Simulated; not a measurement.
Input and output of a self-consistent single point for Zn (P-3m1, 2 atoms in the cell) (unnamed code).

Method of the run: PBE (plane waves, PAW; the unnamed code).

The change in words: lattice scaled by 0.98; basis.ecutrho_ratio: default → 8. Reference geometry:
```xyz
2
Lattice="1.3366 -2.3151 0.0000 1.3366 2.3151 0.0000 0.0000 0.0000 4.9748" Properties=species:S:1:pos:R:3 pbc="T T T"
Zn     1.3366     0.7717     1.2937
Zn     1.3366    -0.7717     3.7311
```

Reference input (self-consistent single point, DFT, PBE, plane waves, default PAW files): basis.ecutwfc = 30.9 Ry; kpoints.mp_grid.grid = 14 14 7; hamiltonian.xc = pbe; hamiltonian.pseudopotentials = {kind: paw} (the program's default PAW files); scf.occupations.method = gaussian; scf.occupations.width = 0.0073 Ry. This run's input differs from it in these lines:

Unnamed-code input:
```diff
@@ -2,5 +2,5 @@
   lattice:
-    - [1.336650, -2.315146, 0.000000]
-    - [1.336650, 2.315146, 0.000000]
-    - [0.000000, 0.000000, 4.974750]
+    - [1.309917, -2.268843, 0.000000]
+    - [1.309917, 2.268843, 0.000000]
+    - [0.000000, 0.000000, 4.875255]
   atoms:
@@ -10,2 +10,3 @@
   ecutwfc: 30.9 Ry
+  ecutrho_ratio: 8
 kpoints:
```

The program printed (abridged):

```
SCF iter   1: F=—  HF=-6638.033773 eV  |F-HF|=—  |Δ(HF+E_count)|=         —  Δρ=1.28e-3  dr2=3.92e-4  ethr=1.77e-3  ⟨swp⟩=5.1  Hψ=11268  notcnv=0
all-band conjugate gradients solve this SCF's bands
preconditioner: auto → none
SCF iter   2: F=—  HF=-6638.034114 eV  |F-HF|=—  |Δ(HF+E_count)|=   3.42e-4  Δρ=8.03e-4  dr2=1.87e-4  ethr=1.64e-6  ⟨swp⟩=2.1  Hψ=5179  notcnv=0
SCF iter   3: F=—  HF=-6638.034150 eV  |F-HF|=—  |Δ(HF+E_count)|=   3.63e-5  Δρ=8.25e-4  dr2=1.05e-4  ethr=7.78e-7  ⟨swp⟩=2.0  Hψ=4036  notcnv=0
SCF iter   4: F=—  HF=-6638.034104 eV  |F-HF|=—  |Δ(HF+E_count)|=   4.67e-5  Δρ=1.55e-4  dr2=4.19e-6  ethr=4.38e-7  ⟨swp⟩=2.0  Hψ=3762  notcnv=0
SCF iter   5: F=—  HF=-6638.034104 eV  |F-HF|=—  |Δ(HF+E_count)|=   8.97e-8  Δρ=4.86e-5  dr2=6.10e-7  ethr=1.75e-8  ⟨swp⟩=2.3  Hψ=4066  notcnv=0
SCF iter   6: F=—  HF=-6638.034104 eV  |F-HF|=—  |Δ(HF+E_count)|=   4.39e-8  Δρ=3.23e-5  dr2=1.74e-7  ethr=2.54e-9  ⟨swp⟩=2.0  Hψ=3979  notcnv=0
SCF iter   7: F=-6638.034104 eV  HF=-6638.034104 eV  |F-HF|=3.26e-8  |Δ(HF+E_count)|=   4.34e-8  Δρ=1.35e-5  dr2=2.93e-8  ethr=4.17e-10  ⟨swp⟩=4.4  Hψ=8462  notcnv=0
SCF 1 converged in 7 iterations: F = -6638.034104 eV  dr2 = 2.93e-8
Free energy (F): -6638.034104 eV
Internal energy: -6638.031653 eV  (E = F + TS)
E sigma→0 (E₀):  -6638.032878 eV
Entropy (-TS):   -0.002451 eV (-1.225 meV/atom)
Fermi energy:    11.735053 eV
--- Forces (eV/Å), atoms counted from 1 ---
  atom   1  Zn    -0.00000000    -0.00000000    -0.13930346
  atom   2  Zn    -0.00000000     0.00000000     0.13930346
--- Stress (GPa, compression-positive) ---
        4.948918       0.000000       0.000000
        0.000000       4.948918       0.000000
        0.000000       0.000000       1.493090
  P = ⅓ Tr σ = 3.7970 GPa (37.970 kbar)
  The stress holds the Pulay correction. Without it, at fixed plane waves, as pw.x and ABINIT print it: P = 3.6850 GPa
```

The run converged in 7 iterations. Against the reference run the free energy goes up by 6.8 meV/atom, the pressure goes from -1.07 to 3.80 GPa and the largest force goes from 0.105 to 0.139 eV/Å.

The starting cell has typed, rounded lattice constants, without a prior relaxation at this level. Its lattice was rescaled by up to half a per cent. One atom was moved a little off its site on purpose. For this run, on top of that: lattice scaled by 0.98. The unnamed code's pressure includes its estimate of the finite-basis (Pulay) stress.
